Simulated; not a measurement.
A computed series for TiO2: response to strain

Take TiO2 in the anatase structure (space group I4_1/amd, No. 141; a = 3.799 Å, c = 9.701 Å) as the base. Axes: x, y, z lie along a, b, c of the conventional cell.

Strains are applied to the cell and any free atomic positions relax; under biaxial strain the out-of-plane vector relaxes too.

The values are results of PBE (PAW, no spin-orbit coupling), not measurements.

Candidates:
(a) biaxial strain +2.40 %, plane normal [001], relaxed out of plane
(b) biaxial strain +1.80 %, plane normal [001], relaxed out of plane
(c) biaxial strain +3.00 %, plane normal [001], relaxed out of plane
(d) biaxial strain +1.20 %, plane normal [001], relaxed out of plane

Notes on the quantities. energy relative to the base: free energy F.

Question: Order them by energy relative to the base, highest first.

Answer: (c) biaxial strain +3.00 %, plane normal [001], relaxed out of plane (+17 meV/atom), (a) biaxial strain +2.40 %, plane normal [001], relaxed out of plane (+11 meV/atom), (b) biaxial strain +1.80 %, plane normal [001], relaxed out of plane (+6.2 meV/atom), (d) biaxial strain +1.20 %, plane normal [001], relaxed out of plane (+2.7 meV/atom)

No phonon test of stability was made. All final runs are without spin polarisation.
